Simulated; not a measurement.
Start from GaN in the zinc blende structure (space group F-43m, No. 216; a = 4.5488 Å). Axes: x, y, z lie along the cube axes.

(Cell as relaxed with PBE.)

Levels (PAW, earlier PAW set): PBE (420 eV, spin-orbit coupling left out); r2SCAN (500 eV, without spin-orbit coupling).

Each level relaxes its own structure.

| base | PBE | r2SCAN |
|---|---|---|
| volume per atom | 11.77 Å³ | 11.38 Å³ |
| lattice parameter a | 4.549 Å | 4.498 Å |
| band gap | 1.54 eV | 2.17 eV |

One thing is altered: compressive biaxial strain of 0.44 % in the plane normal to [110], as in epitaxy on a mismatched substrate; the out-of-plane cell vector and the atoms relax.

| quantity | PBE | r2SCAN |
|---|---|---|
| volume per atom | 11.69 Å³ | 11.30 Å³ |
| pressure (mean of the normal stresses, compression positive) | 11.3 kbar | 12.6 kbar |
| valence-band top at Γ (three highest levels, from the VBM) | 0.00, -0.01, -0.04 eV | 0.00, -0.01, -0.05 eV |
| band gap | 1.57 eV | 2.19 eV |

PBE's volume per atom lies 0.39 Å³ above r2SCAN's (3.4 %); PBE's pressure lies 1.37 kbar below r2SCAN's; PBE's band gap lies 0.627 eV below r2SCAN's. Neither level is exact; r2SCAN is the comparison here, not a measurement.

Whether these cells are dynamically stable was not tested. This is not the structure that GaN has at room temperature and ambient pressure.
